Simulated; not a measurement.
# Smallest direct gap on the k points sampled of wurtzite BN (high-pressure phase) at several levels of theory

No measured value is used here.

```json
[
 {"level (code)": "LDA", "value (eV)": "8.23"},
 {"level (code)": "PBE", "value (eV)": "8.36"},
 {"level (code)": "r²SCAN", "value (eV)": "9.06"},
 {"level (code)": "PBE0", "value (eV)": "10.81"},
 {"level (code)": "r²SCAN0", "value (eV)": "11.24"},
 {"level (code)": "Hartree–Fock", "value (eV)": "___"},
 {"level (code)": "G0W0@PBE", "value (eV)": "___"}
]
```

Problem. Some entries are withheld; supply them.

Solution. 
- Hartree–Fock, value (eV): 18.69
- G0W0@PBE, value (eV): 10.58

At these levels the smallest gap is indirect and lower: LDA 4.99, PBE 5.22, r²SCAN 5.77, PBE0 7.31, r²SCAN0 7.65, Hartree–Fock 14.46, G0W0@PBE 7.22 eV. Computed values are for a static lattice.  Values are at published cells, not relaxed at each level; the one for G0W0 is slightly wider in the plane than that for the other levels. Cutoffs and k meshes differ between the levels. The program's density-functional and Hartree–Fock values are scalar-relativistic unless marked +SOC, with PAW data made under PBE.
